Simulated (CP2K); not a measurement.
CP2K 2026.2, DFT, PBE, Gaussian and plane waves, DZVP-MOLOPT bases, GTH-PBE potentials: PbI2 (from the phase in space group 166, mp-540789) (I4Pb2), 6 atoms. Basis and mesh were picked for this test and aren't claimed converged.

| Property | Value |
|---|---|
| cell | 14.94, 14.94, 14.94 Å; 17.8, 17.8, 17.8° |
| task | scf |
| basis | I=DZVP-MOLOPT-SR-GTH-q7 Pb=DZVP-MOLOPT-SR-GTH-q4 |
| GLOBAL/RUN_TYPE | ENERGY_FORCE |
| GLOBAL/PRINT_LEVEL | LOW |
| QS/METHOD | GPW |
| MGRID/CUTOFF | 400 Ry |
| MGRID/REL_CUTOFF | 50 Ry |
| SCF/SCF_GUESS | ATOMIC |
| SCF/EPS_SCF | 1e-06 |
| SCF/MAX_SCF | 150 |
| SCF/DIAGONALIZATION/ALGORITHM | STANDARD |
| SCF/MIXING/METHOD | BROYDEN_MIXING |
| SCF/MIXING/ALPHA | 0.4 |
| SCF/MIXING/NBUFFER | 8 |
| SCF/ADDED_MOS | 6 |
| SCF/SMEAR/METHOD | FERMI_DIRAC |
| SCF/SMEAR/ELECTRONIC_TEMPERATURE | [K] 300 |
| KPOINTS/SCHEME | MONKHORST-PACK 4 4 4 |
| KPOINTS/GAMMA_CENTERED | T |
| GLOBAL/PREFERRED_DIAG_LIBRARY | ELPA (default) |
| SCF/MIXING/BETA | 0.5 (default) |
| MGRID/NGRIDS | 4 (default) |
| basis functions | 78 |

```xyz
6
Lattice="2.3155 1.3368 14.6998 -2.3155 1.3368 14.6998 0.0000 -2.6737 14.6998" Properties=species:S:1:pos:R:3 pbc="T T T"
I      0.0000     0.0000    38.6099
I      0.0000     0.0000     5.4896
I      0.0000     0.0000    31.2603
I      0.0000     0.0000    12.8393
Pb     0.0000     0.0000     0.0000
Pb     0.0000     0.0000    22.0498
```

The reference run has QS/EPS_DEFAULT = 1e-16; it is not itself proven converged. One run each, on a shared machine, so no times are given.

Settings tried, all else as in the reference:
- QS/EPS_DEFAULT = 1e-14
- QS/EPS_DEFAULT = 1e-10
- QS/EPS_DEFAULT = 1e-12

Q: Which of these stay within 1.0 meV/atom in energy, 10 meV/Å in forces (largest component) of the reference run?

A: Within it: QS/EPS_DEFAULT = 1e-14; QS/EPS_DEFAULT = 1e-12; QS/EPS_DEFAULT = 1e-10. No setting lies outside.

| setting | energy against the reference | difference in forces (largest component) |
|---|---|---|
| QS/EPS_DEFAULT = 1e-14 | under 0.001 meV/atom | under 0.001 meV/Å |
| QS/EPS_DEFAULT = 1e-12 | under 0.001 meV/atom | under 0.001 meV/Å |
| QS/EPS_DEFAULT = 1e-10 | under 0.001 meV/atom | 0.0035 meV/Å |

Total energies are compared; such shifts often cancel in part in energy differences. The tolerance is a choice made for this comparison.
